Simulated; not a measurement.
Si (diamond structure), {100} plane, cut in the gap of 1.37 Å, slip along 1/2<110>. One fault in a tilted periodic cell of 12 layers (16.410 Å high, held); atoms relax along the normal alone, which with the held height raises the peaks somewhat. Slip vector 3.868 Å long. k-points: Γ-centred 7×7×2 mesh; occupations: Fermi-Dirac, 0.050 eV; spin polarisation not allowed. Spin-orbit coupling is left out.

Q: Estimate the shape of the fault-energy line (peak, inner minima, steepest slope) that PBE run with an electronic-structure code returns for this input.

A: 
* **highest fault energy on the line**: 2470 mJ/m² at 0.50 of the slip
* **inner minima (faults that can rest on this line)**: none on the points computed
* **steepest rise (ideal shear stress of rigid slip, from neighbouring points)**: 21 GPa
* **pressure of the held cell at the peak**: -2.96 GPa
(fraction of slip, γ (mJ/m²)): (0.000, 0); (0.083, 111); (0.167, 445); (0.250, 993); (0.333, 1662); (0.417, 2263); (0.500, 2475); (0.583, 2262); (0.667, 1661); (0.750, 994); (0.833, 444); (0.917, 111)
